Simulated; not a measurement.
Start of a relaxation of PtSe2 on SnS2 (SnS2 octahedral (1T); PtSe2 octahedral (1T); facing atoms over hollows or bridges; layers strained to one cell):

```
CELL_PARAMETERS angstrom
      3.66429     0.00000     0.00000
     -1.83214     3.17337     0.00000
      0.00000     0.00000    26.68000
ATOMIC_POSITIONS crystal
  S  0.66667 0.33333 0.33733
  Sn 0.00000 0.00000 0.39280
  S  0.33333 0.66667 0.44828
  Se 0.66667 0.33333 0.56447
  Pt 0.00000 0.00000 0.61357
  Se 0.33333 0.66667 0.66267
```

Calculation: PBE (plane waves to 420 eV, PAW). Spin–orbit coupling is left out. Its k-point mesh 9×9×1, Fermi–Dirac width 0.01 eV. A dipole correction is on.

Without a dispersion term the force test is met over a range of spacings. Held fixed: the whole cell; free forces relaxed under 0.012 eV/Å.

What does it relax into, and how much energy is released?

The energy falls by 0.057 eV, and the end has space group P3m1, which the start had and the run cannot lower; the largest move of an atom within the cell is 0.585 Å (Se6).

```
CELL_PARAMETERS angstrom
      3.66429     0.00000     0.00000
     -1.83214     3.17337     0.00000
      0.00000     0.00000    26.68000
ATOMIC_POSITIONS crystal
  S  0.66667 0.33333 0.31670
  Sn 0.00000 0.00000 0.37259
  S  0.33333 0.66667 0.42850
  Se 0.66667 0.33333 0.58297
  Pt 0.00000 0.00000 0.63377
  Se 0.33333 0.66667 0.68459
```
